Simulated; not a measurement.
## Li on the Ga site in beta Ga2O3

Calculation: PBE, PAW (plane waves to 420 eV). A supercell of 120 sites (1×3×2 repeats of a cell of 20 atoms) was used; the energies come from a 2×2×2 shifted sampling of its zone. Site at the start: the Ga(2) site. Energies of charged states are corrected for periodic images (point charge plus alignment at distant sites). Dielectric constants: PBE linear response of the host. Host gap at this level: 2.01 eV. Finite-size and sampling errors can reach tenths of an eV here. PBE underestimates the host's gap, which shifts levels and can delocalise carriers. Spin–orbit coupling is left out. Each state is the lowest found from its start.

Formation energies E_f are given with the Fermi level at the valence-band maximum. Chemical conditions: Ga-rich (Δμ(Ga) = 0.00 eV, Δμ(Li) = -1.24 eV, bounded by Li2O (Fm-3m); only phases computed here count, gases as isolated molecules at 0 K); O-rich (Δμ(Ga) = -4.56 eV, Δμ(Li) = -2.82 eV, bounded by Li2O2 (P6_3/mmc); only phases computed here count, gases as isolated molecules at 0 K). Reference phases: Ga: alpha gallium, Li: bcc Li. Lithium gallates such as LiGaO2 weren't among the competing phases; they would bound lithium more tightly and raise these formation energies, but leave the transition level as it is.

Charges with a result: +1, 0, −1, −2. Others weren't obtained, and one of them could lie lower, also by skipping a charge.

```csv
charge,moment (μB),point group,largest move off a lattice site (Å),image correction with alignment (eV),"E_f, Ga-rich (eV)","E_f, O-rich (eV)"
+1*,3.0,–,0.14,–,–,–
0*,not spin-polarised,Cs,0.14,–,–,–
−1,1.0,Cs,0.13,0.30,5.31,2.33
−2,not spin-polarised,Cs,0.16,0.85,6.00,3.02
```

* At this level the carrier isn't localised at the defect: at charge +1 holes occupy the valence band; at charge 0 holes occupy the valence band. Such a state is shallow or no state of the defect, and this cell gives it no level. Charge 0 was run only without spin polarisation, so a lower state with two unpaired holes, perhaps bound to the defect, isn't ruled out.

Point groups are those of the whole cell at tolerances of 0.03 and 0.1 Å ("near" where only the looser one holds); none is given for unsettled states.

Starting moments that weren't kept: charge +1 began with 1 μB and ended with 3.0.

No other site or start that was run ended lower by more than 0.1 eV.

Transition levels above the valence-band maximum: ε(−1/−2) = 0.68 eV. On the lower envelope of the bound states, inside the gap: (−1/−2) at 0.68 eV.

Flagged in the runs: a host whose relaxation on this sampling wasn't shown to rest, a strain field that reaches the edge of the cell.
